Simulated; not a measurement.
Starting structure for the (101) surface of TiAl3 in its 1x1 cell (cut with top plane Ti, bottom plane Al), outermost plane spacing 0.88 Å in the ideal cut.

```yaml
crystal:
  lattice:
    - [3.84619, 0.00000, 0.00000]
    - [1.92309, 4.71930, 0.00000]
    - [0.00000, 0.00000, 26.00000]
  atoms:
    - { symbol: Al, position: [0.29151, 0.41697, 0.31425] }
    - { symbol: Al, position: [0.58303, 0.83395, 0.34802] }
    - { symbol: Al, position: [0.87454, 0.25092, 0.38180] }
    - { symbol: Ti, position: [0.16605, 0.66789, 0.41557] }
    - { symbol: Al, position: [0.45757, 0.08487, 0.44934] }
    - { symbol: Al, position: [0.74908, 0.50184, 0.48311] }
    - { symbol: Al, position: [0.04059, 0.91882, 0.51689] }
    - { symbol: Ti, position: [0.33211, 0.33579, 0.55066] }
    - { symbol: Al, position: [0.62362, 0.75276, 0.58443] }
    - { symbol: Al, position: [0.91513, 0.16974, 0.61820] }
    - { symbol: Al, position: [0.20665, 0.58671, 0.65198] }
    - { symbol: Ti, position: [0.49816, 0.00368, 0.68575] }
```

Calculation: PBE (plane waves to 420 eV, PAW).

Set-up: 12 atoms, Al9Ti3, 9.7 Å thick at the start (thin: gaps and levels are the slab's own); mesh 11x8x1; 0.1 eV smearing; dipole correction on; all atoms relaxed; held to the part of the start's symmetry that mesh and held atoms allow; no spin, no spin-orbit, no U.

Question: Which atoms move most when this structure relaxes, how far, and what energy is gained?

Answer: the energy falls by 0.19 eV. Moves over a fifth of the largest (Å, atoms counted from 1):

```
atom    Δx     Δy     Δz
----  ----  -----  -----
Al2   0.00   0.12  -0.15
Ti12  0.00  -0.05  -0.14
Al1   0.00   0.04   0.10
Al11  0.00  -0.05   0.09
Al10  0.00   0.04   0.04
Al3   0.00   0.01   0.04
Al5   0.00  -0.03  -0.03
```

Path of the relaxation:

```json
[
 {"step": "1", "E − E_final (eV)": "0.195", "largest force component (eV/Å)": "0.982"},
 {"step": "2", "E − E_final (eV)": "0.028", "largest force component (eV/Å)": "0.460"},
 {"step": "3", "E − E_final (eV)": "0.001", "largest force component (eV/Å)": "0.071"},
 {"step": "4", "E − E_final (eV)": "0.000", "largest force component (eV/Å)": "0.013"}
]
```
